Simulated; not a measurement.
**KTaO3: response to strain**

Base system: KTaO3 in the cubic perovskite structure (space group Pm-3m, No. 221; a = 3.985 Å).

Strains are applied to the cell and any free atomic positions relax.

Computed with PBEsol, without spin-orbit coupling.

Candidates:
(a) isotropic strain −3.00 %
(b) isotropic strain −2.40 %
(c) isotropic strain −1.20 %
(d) isotropic strain −0.60 %

Notes on the quantities. energy relative to the base: free energy F.

### Question
Estimate the energy of each relative to the relaxed base, in meV/atom.

### Answer
(a) isotropic strain −3.00 % (+72 meV/atom), (b) isotropic strain −2.40 % (+45 meV/atom), (c) isotropic strain −1.20 % (+11 meV/atom), (d) isotropic strain −0.60 % (+2.7 meV/atom)

Stability against distortions was not tested.
